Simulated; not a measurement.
A calculation on L1₀ (CuAu-type) CoPt returned lattice constant a 2.668 Å, lattice parameter c 3.710 Å, magnetic moment on the Co site 2.19 μB.

For reference: lattice constant a 2.694 Å (measured, temperature not stated, no zero-point or thermal correction, P4/mmm two-atom cell, a_fct/√2; as tabulated in Karoui et al. (2013), arXiv:1204.5845); lattice parameter c 3.707 Å (measured, temperature not stated, not corrected to a static lattice; as tabulated in Karoui et al. (2013), arXiv:1204.5845).

Task: Which level of theory produced these numbers?
A) PBEsol
B) rVV10
C) HSE06
D) r²SCAN+rVV10

Result: D, r²SCAN+rVV10

The others give: HSE06 2.844 Å, 3.521 Å, 2.52 μB; rVV10 2.721 Å, 3.744 Å, 1.91 μB; PBEsol 2.658 Å, 3.665 Å, 1.87 μB.

Unless a cell is named, each level is at its own relaxed cell (HSE06 14.24, PBEsol 12.95, r²SCAN+rVV10 13.21, rVV10 13.86 Å³/atom).

Spin-polarised runs: HSE06 (parallel moments, on a 10×10×8 k-mesh against 20×20×16 for the others; its much lower c/a may belong to a different electronic state), rVV10 (parallel moments), PBEsol (parallel moments), r²SCAN+rVV10 (parallel moments).

The program's density-functional and Hartree–Fock values are scalar-relativistic unless marked +SOC, with PAW data made under PBE.
